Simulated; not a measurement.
Start of a relaxation of bcc Mo (0 0 1) on tetragonal HfO2 (0 0 1), one O vacancy in the substrate at each interface (film strained to the substrate, started from cuts of the bulks and a machine-learned relaxation; slabs Hf20O46 and Mo30, which can lie off the formulas), prepared with a machine-learned potential:

```xyz
96
Lattice="7.2087 0.0000 -0.0362 0.0000 7.2087 0.0349 1.6706 -0.7738 24.5317" Properties=species:S:1:pos:R:3 pbc="T T T"
Hf     1.5592     1.8419     2.4478
Hf     5.0496     1.8189     2.0563
Hf     1.6085     5.5423     2.1779
Hf     5.3002     5.2766     2.3890
Hf     6.9220     3.6399     5.0854
Hf     3.4691     3.5529     4.7542
Hf     7.0234    -0.0477     4.6858
Hf     3.3559     0.0358     5.0568
O      7.0853     2.0010     1.3329
O      3.1481     1.5039     1.2335
O      7.0322     5.2435     1.2049
O      3.5589     5.9456     1.4970
O      7.5430     1.9329     4.1394
O      3.4753     1.7097     3.7930
O      7.1170     5.2916     3.7930
O      3.8769     5.5056     4.1043
O      4.8592     3.6921     0.9930
O      1.4888    -0.3489     0.4195
O      5.2496     0.5777     0.2971
O      2.1416     3.7336     2.8824
O      5.3577     3.4414     3.4660
O      1.6572    -0.0699     3.3610
O      5.7271     0.0887     2.9578
Hf     1.6398     1.6998     7.7255
Hf     5.1624     1.7825     7.4064
Hf     1.5720     5.3994     7.3943
Hf     5.2467     5.3131     7.7381
Hf     7.0247     3.6006    10.3797
Hf     3.5064     3.4738    10.0163
Hf     7.1421    -0.1315    10.0199
Hf     3.3747    -0.0469    10.3959
O      7.1189     2.2928     6.7727
O      3.2840     1.8305     6.4273
O      6.8899     5.4430     6.4207
O      3.5312     5.8942     6.7764
O      7.4660     1.8621     9.4042
O      3.5278     1.5958     9.0498
O      7.1374     5.2014     9.0673
O      3.8453     5.4550     9.4030
O      1.7310     4.0978     5.6465
O      5.0523     3.6712     6.0740
O      1.4786     0.0398     6.0178
O      5.3216     0.4987     5.6414
O      2.1121     3.6585     8.3433
O      5.2876     3.4353     8.6715
O      1.6768    -0.1734     8.6642
O      5.7425     0.0474     8.3100
Hf     1.7468     2.0734    12.7358
Hf     5.1153     2.2595    12.8746
Hf     1.6253     5.6425    13.1575
Hf     5.4076     5.8135    12.7657
O      6.9969     2.1871    12.1542
O      3.5401     1.8486    11.6409
O      7.1884     5.4337    11.7100
O      3.4019     5.8014    12.0938
O      3.4618     2.3531    14.3193
O      7.0188     6.0414    14.2001
O      3.1329     5.6024    14.7777
O      1.7822     3.6179    11.1367
O      5.1608     3.7933    11.2581
O      1.5355     0.2696    11.2870
O      5.3826     0.0204    11.0489
O      1.2740     3.7107    13.9185
O      5.2334     4.0643    13.8121
O      1.8819     0.3761    13.8292
O      4.9335     0.3624    13.7163
Mo     6.3987     3.6395    17.5546
Mo     8.0846     0.7547    17.4802
Mo     3.5567     2.1927    17.5261
Mo     4.9467     6.5033    17.5593
Mo     2.1502     5.0963    17.4882
Mo     5.9941     1.4280    16.2867
Mo     7.0157     5.8903    16.1654
Mo     3.3847     0.4054    15.2727
Mo     4.2072     4.0271    15.6633
Mo     1.2095     3.1803    16.0355
Mo     6.4914     3.6254    20.6069
Mo     7.9563     0.6835    20.6072
Mo     3.6419     2.1564    20.5905
Mo     5.0843    -0.7320    20.6040
Mo     2.1688     5.0623    20.6459
Mo     5.7750     1.4376    19.0654
Mo     7.2256     5.7891    19.0761
Mo     2.8937     0.0093    19.0997
Mo     4.2692     4.3370    19.0142
Mo     8.6424     2.9162    18.9859
Mo     6.4531     3.3478    23.5731
Mo     8.3178     0.8506    23.7171
Mo     3.7308     2.2725    23.4206
Mo     5.0500    -0.7705    24.2416
Mo     2.0134     4.8595    23.7359
Mo     5.8402     1.3411    22.1232
Mo     7.2735     5.7652    22.1992
Mo     2.9592    -0.0317    22.1690
Mo     4.3690     4.3656    22.1180
Mo     8.6752     2.8704    22.0484
```

All values below come from PBE (plane waves to 420 eV, PAW). No spin–orbit coupling; the runs are not spin-polarised. Its k-point mesh 4×4×1, Fermi–Dirac width 0.05 eV.

Held fixed: cell quantities a, b, gamma; free forces relaxed under 0.04 eV/Å.

Q: What does it relax into, and how much energy is released?

A: The energy falls by 4.607 eV, and the end has space group P1.

```xyz
96
Lattice="7.2084 0.0003 -0.0789 0.0003 7.2085 0.0715 1.5243 -0.6484 24.3753" Properties=species:S:1:pos:R:3 pbc="T T T"
Hf     1.4079     1.9091     2.3757
Hf     4.8979     1.9086     1.9111
Hf     1.6910     5.6448     2.1522
Hf     5.3385     5.3667     2.3014
Hf     6.8099     3.7315     4.9952
Hf     3.3662     3.5993     4.6581
Hf     6.9115     0.0470     4.5925
Hf     3.2494     0.1011     4.9504
O      6.9564     2.0644     1.2062
O      2.9206     1.8365     0.9361
O      7.0760     5.3253     1.1311
O      3.5850     6.1083     1.4360
O      7.4723     2.0354     4.0571
O      3.4079     1.7581     3.6229
O      7.0090     5.3895     3.7475
O      3.7342     5.5739     4.0231
O      4.8120     3.8158     0.9300
O      1.5278    -0.3139     0.3625
O      5.0974     0.6983     0.1737
O      2.0444     3.7760     2.8335
O      5.2753     3.5150     3.4020
O      1.5677     0.0257     3.2973
O      5.6597     0.2100     2.8694
Hf     1.5474     1.7895     7.6548
Hf     5.0540     1.8706     7.3266
Hf     1.4844     5.4775     7.3484
Hf     5.1604     5.3816     7.6628
Hf     6.9372     3.6903    10.3065
Hf     3.4384     3.5507     9.9854
Hf     7.0787    -0.0655     9.8836
Hf     3.3614     0.0288    10.3279
O      7.0180     2.3797     6.6989
O      3.1837     1.9387     6.3257
O      6.7908     5.5483     6.3531
O      3.4499     6.0076     6.7470
O      7.3946     1.9569     9.3287
O      3.4745     1.6772     9.0095
O      7.0844     5.2787     8.9677
O      3.7585     5.5310     9.3948
O      1.6425     4.1943     5.6002
O      4.9515     3.7780     6.0218
O      1.3930     0.1347     5.9499
O      5.2120     0.6049     5.5541
O      2.0666     3.7341     8.2967
O      5.2165     3.5237     8.6336
O      1.6030    -0.0790     8.5802
O      5.6539     0.1302     8.2257
Hf     1.6328     1.9894    12.5975
Hf     5.0480     2.4827    12.9012
Hf     1.6166     5.5656    13.1163
Hf     5.4320     5.9989    12.7565
O      6.9020     2.3529    12.0740
O      3.5066     1.9610    11.6820
O      7.1712     5.5667    11.6171
O      3.3997     6.0132    12.1927
O      3.5878     2.1685    14.7138
O      7.0346     5.7699    14.0992
O      2.6738     5.6112    15.1769
O      1.7231     3.7504    11.1183
O      5.0981     3.9371    11.2396
O      1.5040     0.3820    11.1730
O      5.3413     0.1057    10.9702
O      1.5433     3.6071    13.8645
O      4.8448     4.2737    13.8295
O      1.7972     0.3719    13.7965
O      5.3831     0.6064    13.7360
Mo     6.4095     3.6153    17.2651
Mo     7.8741     0.7846    17.2190
Mo     3.5455     2.1925    17.4791
Mo     4.9839     6.5220    17.4159
Mo     2.1114     5.1139    17.3163
Mo     5.3656     1.2356    15.7625
Mo     6.9992     5.8524    16.0126
Mo     2.7274     0.3707    15.6471
Mo     4.2378     4.0690    15.8074
Mo     1.6705     2.9898    15.8568
Mo     6.4573     3.6182    20.3947
Mo     7.9004     0.7411    20.3775
Mo     3.5791     2.1858    20.4518
Mo     5.0043    -0.7279    20.4734
Mo     2.1159     5.0524    20.4846
Mo     5.7424     1.4442    18.9111
Mo     7.1634     5.7868    18.9905
Mo     2.8078    -0.0094    18.9181
Mo     4.2859     4.3560    18.9577
Mo     8.5807     2.9468    18.8665
Mo     6.4564     3.5906    23.4080
Mo     8.1898     0.8965    23.5075
Mo     3.7352     1.9008    23.4828
Mo     4.8926    -0.7008    23.8816
Mo     1.9810     5.0572    23.5717
Mo     5.7669     1.4542    22.0004
Mo     7.1966     5.7485    22.0566
Mo     2.8545     0.0239    22.0017
Mo     4.2716     4.2991    22.1179
Mo     8.6301     2.8761    21.9799
```
